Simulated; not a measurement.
Start from InAs in the zinc blende structure (space group F-43m, No. 216; a = 6.1863 Å). Axes: x, y, z lie along the cube axes.

Method: DFT with PBE, PAW potentials and a 420 eV plane-wave cutoff, no SOC.

Strains are applied to the cell and any free atomic positions relax; under biaxial strain the out-of-plane vector relaxes too.

One change was made to it. Results:

The shortest interatomic distance falls by 0.007 Å to 2.672 Å; the pressure (mean of the normal stresses, compression positive) goes from zero to 0.3 GPa; the energy increases by 0.3 meV/atom.

Task: Which change produced these results?
A) biaxial strain +2.08 %, plane normal [111], relaxed out of plane
B) biaxial strain −0.42 %, plane normal [111], relaxed out of plane
C) biaxial strain −2.50 %, plane normal [111], relaxed out of plane
D) biaxial strain −2.08 %, plane normal [111], relaxed out of plane

Result: B, biaxial strain −0.42 %, plane normal [111], relaxed out of plane. For comparison, the energy relative to the base in the other runs: biaxial strain −2.50 %, plane normal [111], relaxed out of plane gives +13 meV/atom; biaxial strain +2.08 %, plane normal [111], relaxed out of plane gives +7.9 meV/atom; biaxial strain −2.08 %, plane normal [111], relaxed out of plane gives +8.7 meV/atom.

The mesh was chosen for an insulator and is coarse for the gapless case. No phonon test of stability was made. All final runs are without spin polarisation. Gaps under 0.05 eV, about the width of the smearing, are given as zero.
